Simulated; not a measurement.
Relaxed 32-atom cells of Cd(Se,Te) in the zinc blende type, of low symmetry and near-random order, with the end members in the same type and cell. The zinc blende type need not be the stable form of CdSe, so that mixing against the stable forms can cost more. Gaps are over the mesh and listed points off it. Left out are ordered and sheared cells and those that changed their type; one cell stands for each fraction.

The numbers are results of PBE (plane waves to 420 eV, PAW), not measurements. Scalar-relativistic, without spin–orbit coupling; with elements this heavy it can move edges by tenths of an eV.

| cell | fraction of Te | PBE gap (eV) |
|---|---|---|
| CdSe | 0 | 0.49 |
| Cd4Se3Te | 0.2500 | 0.39 |
| Cd2SeTe | 0.5000 | 0.40 |
| Cd8Se3Te5 | 0.6250 | 0.44 |
| Cd4SeTe3 | 0.7500 | withheld |
| CdTe | 1 | 0.58 |

Fit y = y0 + (y1 − y0) x − b x (1 − x), with y0 and y1 the end rows to the rows shown by least squares, with x the second column and y the third, and predict the withheld row.

The fit gives b = 0.53, with a root-mean-square miss of 0.013 on the rows shown. At x = 0.7500 it predicts 0.46; the run gives 0.46, a miss of 0.00.
